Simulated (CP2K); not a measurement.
**Several settings converged on the (110) slab of CsBr (cut from a parent of space group no. 221; 4 atoms in the cell)**

```yaml
crystal:
  lattice:
    - [4.26855, 0.00000, 0.00000]
    - [0.00000, 6.03664, 0.00000]
    - [0.00000, 0.00000, 17.01829]
  atoms:
    - { symbol: Cs, position: [0.00000, 0.50000, 0.41132] }
    - { symbol: Br, position: [0.50000, 0.00000, 0.41132] }
    - { symbol: Cs, position: [0.00000, 0.00000, 0.58868] }
    - { symbol: Br, position: [0.50000, 0.50000, 0.58868] }
```

Base method: PBE, GPW, DZVP-MOLOPT-SR-GTH basis, GTH-PBE potentials (GTH_POTENTIALS) (CP2K).

Base settings: CUTOFF = 500 Ry; REL_CUTOFF = 60 Ry; SMEAR/METHOD = FERMI_DIRAC; ELECTRONIC_TEMPERATURE = 232.09 K; KPOINTS/SCHEME = MONKHORST-PACK 3 2 1; GAMMA_CENTERED = T; XC_FUNCTIONAL = PBE; Cs/BASIS_SET = DZVP-MOLOPT-SR-GTH; Cs/POTENTIAL = GTH-PBE-q9; Br/BASIS_SET = DZVP-MOLOPT-SR-GTH.

Core times come from one kind of shared machine, to one figure; runs under 30 s give none.

**The vacuum**

The mesh stays at the base's, so the ladder's end is converged at best in this setting alone. At 3.0 Å the slabs nearly join into the bulk crystal, for which one k-point across the layers is too coarse: the rows of short vacuum mix this mesh error with the slabs' interaction.

Only quantities that move along the ladder and can be compared are tabulated; forces are left out, as grid noise moves with the cell; the gap is left out on so coarse a mesh.

```tsv
vacuum between outermost atoms (Å)	free energy less the last step's (meV/atom)	core time / last (rough)
3.0	-144.97	–
4.0	-79.77	–
5.0	-30.52	–
6.0	-12.24	–
7.0	-5.72	–
8.0	-2.78	–
10.0	-0.44	–
12.0	-0.05	–
14.0	0.00	–
17.0	0.00	0.4
20.0	0.01	0.7
25.0	0.00	0.9
30.0	0.00	1
```

Smallest vacuum between outermost atoms (Å) that holds the free energy within 2 meV/atom of the last step, with all finer ones: 10.0; the step before is off by 2.8 meV/atom.

**The k-point mesh**

Moved along: GAMMA_CENTERED.

Only quantities that move along the ladder and can be compared are tabulated.

```tsv
KPOINTS/SCHEME	free energy less the last step's (meV/atom)	largest difference of a force vector from the last step's (eV/Å)
MONKHORST-PACK 2 1 1	-3.08	0.073
MONKHORST-PACK 2 2 1	32.36	0.028
MONKHORST-PACK 3 2 1	3.01	0.001
MONKHORST-PACK 4 3 1	2.07	0.002
MONKHORST-PACK 5 4 1	0.22	0.001
MONKHORST-PACK 6 4 1	0.48	0.001
MONKHORST-PACK 7 5 1	0.15	0.000
MONKHORST-PACK 8 6 1	0.14	0.000
MONKHORST-PACK 9 7 1	0.07	0.000
MONKHORST-PACK 11 8 1	0.03	0.000
MONKHORST-PACK 12 9 1	0.02	0.000
MONKHORST-PACK 15 10 1	0.00	0.000
```

Coarsest KPOINTS/SCHEME that holds the forces within 0.02 eV/Å of the last step, with all finer ones: MONKHORST-PACK 3 2 1; the step before is off by 0.028 eV/Å.

Coarsest KPOINTS/SCHEME that holds the free energy within 5 meV/atom of the last step, with all finer ones: MONKHORST-PACK 3 2 1; the step before is off by 32 meV/atom.

On the base run: the starting cell has typed, rounded lattice constants, without a prior relaxation at this level. The slab is cut from that crystal, and its faces are unrelaxed. Its lattice was rescaled by up to half a per cent. Spin polarisation is off, as suits a closed-shell ionic salt. Values carry the incompleteness of an atom-centred basis.
